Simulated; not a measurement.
**A computed series for Mg2Ge: element substitutions**

The reference is Mg2Ge in the anti-fluorite structure (space group Fm-3m, No. 225; a = 6.421 Å).

Each row replaces one element on all its sites; cell and atoms are relaxed.

The values are results of PBE (PAW; 420 eV plane waves; no spin-orbit coupling), not measurements.

```tsv
change	band gap	volume per atom
base	0.17 eV	22.06 Å³
Ge → As	zero	22.97 Å³
Ge → Sn	zero	26.39 Å³
Ge → C	0.74 eV	13.56 Å³
```

Stability against distortions was not tested. As relaxed here, Mg2As and Mg2C are hypothetical phases, not in the database extracts checked. All final runs are without spin polarisation. An odd electron count without spin: Mg2As. A zero or small gap of Mg2Ge can be the functional's error rather than a property of the material.
